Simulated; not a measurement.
Calculation: PBE (plane waves to 420 eV, PAW).

Plane-averaged electrostatic potential energy along the normal, in eV from the Fermi level, for the (10-11) surface of MgB2 in its 1x1 cell (cut with top plane B, bottom plane B), outermost plane spacing 1.42 Å in the ideal cut (one of several cuts of this face), with 2 B a cell over the bulk's ratio:

(z (Å), V (eV)): (4.33, 4.85); (4.62, 4.85); (4.91, 4.85); (5.20, 4.85); (5.49, 4.85); (5.78, 4.85); (6.07, 4.84); (6.36, 4.83); (6.64, 4.80); (6.93, 4.74); (7.22, 4.58); (7.51, 4.22); (7.80, 3.41); (8.09, 1.54); (8.38, -2.18); (8.67, -6.24); (8.96, -9.37); (9.24, -10.91); (9.53, -12.10); (9.82, -12.07); (10.11, -10.26); (10.40, -6.66); (10.69, -3.19); (10.98, -2.18); (11.27, -5.19); (11.56, -9.84); (11.84, -13.69); (12.13, -13.24); (12.42, -8.88); (12.71, -3.91); (13.00, -1.78); (13.29, -3.92); (13.58, -8.88); (13.87, -13.24); (14.16, -13.69); (14.44, -9.84); (14.73, -5.19); (15.02, -2.18); (15.31, -3.20); (15.60, -6.66); (15.89, -10.25); (16.18, -12.06); (16.47, -12.10); (16.76, -10.91); (17.04, -9.38); (17.33, -6.25); (17.62, -2.18); (17.91, 1.54); (18.20, 3.41); (18.49, 4.22); (18.78, 4.58); (19.07, 4.74); (19.36, 4.80); (19.64, 4.83); (19.93, 4.84); (20.22, 4.85); (20.51, 4.85); (20.80, 4.85); (21.09, 4.85); (21.38, 4.85); (21.67, 4.85)

Set-up: 14 atoms, B10Mg4, 9.9 Å thick at the start (thin: gaps and levels are the slab's own); mesh 13x9x1; 0.1 eV smearing; dipole correction on; all atoms relaxed; held to the part of the start's symmetry that mesh and held atoms allow; no spin, no spin-orbit, no U.

The vacuum level lies 4.85 eV above the Fermi level over the top face and 4.85 eV above it under the bottom face.
